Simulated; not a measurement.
Start from KNbO₃ in the cubic perovskite structure (space group Pm-3m, No. 221; a = 3.9865 Å).

It is then changed as follows: every Nb is replaced by Ta, then cell and atoms are relaxed.

Levels (PAW): PBEsol (420 eV, no spin-orbit coupling); PBEsol+SOC (420 eV, noncollinear with spin-orbit coupling).

The geometry is relaxed with PBEsol.

- PBEsol lowest conduction level above the VBM at special points: Γ 2.14 eV; X 2.30 eV; M 5.07 eV; R 6.50 eV
- PBEsol gap character: indirect, R → Γ
- PBEsol smallest direct gap: 2.75 eV

Problem. Predict the lowest conduction level above the VBM at special points, gap character and smallest direct gap from PBEsol+SOC.

Solution. The lowest conduction level above the VBM at special points goes from Γ 2.14 eV; X 2.30 eV; M 5.07 eV; R 6.50 eV to Γ 2.00 eV; X 2.28 eV; M 4.92 eV; R 6.35 eV; the gap character stays indirect, R → Γ; the smallest direct gap shrinks by 0.20 eV, from 2.75 eV to 2.55 eV.

Single points use the geometry relaxed with PBEsol. Differences between runs with and without spin-orbit coupling are approximate. With Ta present, leaving out spin-orbit coupling can change the band edges. Stability against distortions was not tested. Many cubic perovskites are stable only at high temperature; tilts and polar distortions were not tested. This is not the structure that KNbO3 has at room temperature and ambient pressure.
